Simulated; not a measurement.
Step 1 of the relaxation of Co vacancy in CoSn (P6/mmm), charge 0: positions (Å) and forces (eV/Å). The numbers are results of PBE, PAW (plane waves to 420 eV), not measurements. 4×4×4 Γ-centred k-points, no spin polarisation. The relaxation began from host sites. No random moves were made, so the site's symmetry is held.

```
47
Lattice="10.5912 0.0000 0.0000 -5.2956 9.1722 0.0000 0.0000 0.0000 8.4673" Properties=species:S:1:pos:R:3:forces:R:3 pbc="T T T"
Co     2.6478     0.0000     0.0000    0.1009   -0.0023    0.0000
Co     1.3239     2.2931     0.0000   -0.1029   -0.0077    0.0000
Sn     0.0000     0.0000     0.0000   -0.0662    0.1147    0.0000
Sn     0.0000     3.0574     2.1168   -0.1674   -0.0967   -0.2071
Sn     2.6478     1.5287     2.1168   -0.0250   -0.0396    0.0247
Co    -1.3239     2.2931     4.2336    0.0000    0.0000    0.0000
Co     2.6478     0.0000     4.2336   -0.0293    0.0435    0.0000
Co     1.3239     2.2931     4.2336    0.1335    0.0371    0.0000
Sn     0.0000     0.0000     4.2336    0.0212   -0.0368    0.0000
Sn     0.0000     3.0574     6.3505   -0.1674   -0.0967    0.2071
Sn     2.6478     1.5287     6.3505   -0.0250   -0.0396   -0.0247
Co    -3.9717     6.8792     0.0000    0.0000    0.0000    0.0000
Co     0.0000     4.5861     0.0000   -0.0581   -0.0852    0.0000
Co    -1.3239     6.8792     0.0000    0.0485    0.0885    0.0000
Sn    -2.6478     4.5861     0.0000    0.0662   -0.1147    0.0000
Sn    -2.6478     7.6435     2.1168   -0.0327   -0.0189    0.0065
Sn     0.0000     6.1148     2.1168   -0.0468   -0.0018    0.0247
Co    -3.9717     6.8792     4.2336    0.0000    0.0000    0.0000
Co     0.0000     4.5861     4.2336    0.0989    0.0971    0.0000
Co    -1.3239     6.8792     4.2336    0.0230   -0.0471    0.0000
Sn    -2.6478     4.5861     4.2336   -0.0212    0.0368    0.0000
Sn    -2.6478     7.6435     6.3505   -0.0327   -0.0189   -0.0065
Sn     0.0000     6.1148     6.3505   -0.0468   -0.0018   -0.0247
Co     3.9717     2.2931     0.0000    0.0000    0.0000    0.0000
Co     7.9434     0.0000     0.0000    0.0581    0.0852    0.0000
Co     6.6195     2.2931     0.0000    0.1029    0.0077    0.0000
Sn     5.2956     0.0000     0.0000   -0.0761   -0.0439    0.0000
Sn     5.2956     3.0574     2.1168    0.0250    0.0396    0.0247
Sn     7.9434     1.5287     2.1168    0.1674    0.0967   -0.2071
Co     3.9717     2.2931     4.2336    0.0000    0.0000    0.0000
Co     7.9434     0.0000     4.2336   -0.0989   -0.0971    0.0000
Co     6.6195     2.2931     4.2336   -0.1335   -0.0371    0.0000
Sn     5.2956     0.0000     4.2336    0.0469    0.0271    0.0000
Sn     5.2956     3.0574     6.3505    0.0250    0.0396   -0.0247
Sn     7.9434     1.5287     6.3505    0.1674    0.0967    0.2071
Co     1.3239     6.8792     0.0000    0.0000    0.0000    0.0000
Co     5.2956     4.5861     0.0000   -0.1009    0.0023    0.0000
Co     3.9717     6.8792     0.0000   -0.0485   -0.0885    0.0000
Sn     2.6478     4.5861     0.0000    0.0761    0.0439    0.0000
Sn     2.6478     7.6435     2.1168    0.0468    0.0018    0.0247
Sn     5.2956     6.1148     2.1168    0.0327    0.0189    0.0065
Co     1.3239     6.8792     4.2336    0.0000    0.0000    0.0000
Co     5.2956     4.5861     4.2336    0.0293   -0.0435    0.0000
Co     3.9717     6.8792     4.2336   -0.0230    0.0471    0.0000
Sn     2.6478     4.5861     4.2336   -0.0469   -0.0271    0.0000
Sn     2.6478     7.6435     6.3505    0.0468    0.0018   -0.0247
Sn     5.2956     6.1148     6.3505    0.0327    0.0189   -0.0065
```

The cell's energy here lies 0.031 eV above the relaxed end, reached after 4 steps.
